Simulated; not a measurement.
The reference is Ni in the hcp (Mg type) structure (space group P6_3/mmc, No. 194; a = 2.454 Å, c = 4.044 Å; ferromagnetic; relaxed with 0.1 eV smearing). Axes: x lies along a and z along c of the hexagonal cell.

All numbers come from r2SCAN (PAW, spin-orbit coupling left out).

Base values:

Largest site moment: 0.79 μB
Shortest interatomic distance: 2.454 Å

Modification: compressive biaxial strain of 1.67 % in the plane normal to [001], as in epitaxy on a mismatched substrate; the out-of-plane cell vector and the atoms relax.

### Question
What happens to the out-of-plane strain, in-plane stress and largest site moment?

### Answer
The out-of-plane strain comes out as +1.19 %; the mean in-plane stress (compression positive) comes out as +8.0 GPa; the largest site moment is nearly the same (0.77 μB under strain, 0.79 μB before).

The out-of-plane strain is rough, since the unstrained c depends on smearing and k-mesh: with 0.05 eV smearing and a coarser mesh it relaxes to 4.069 Å instead of 4.044 Å. Other magnetic orders, which the real material may have, were not ruled out. Whether these cells are dynamically stable was not tested. This is not the structure that Ni has at room temperature and ambient pressure.
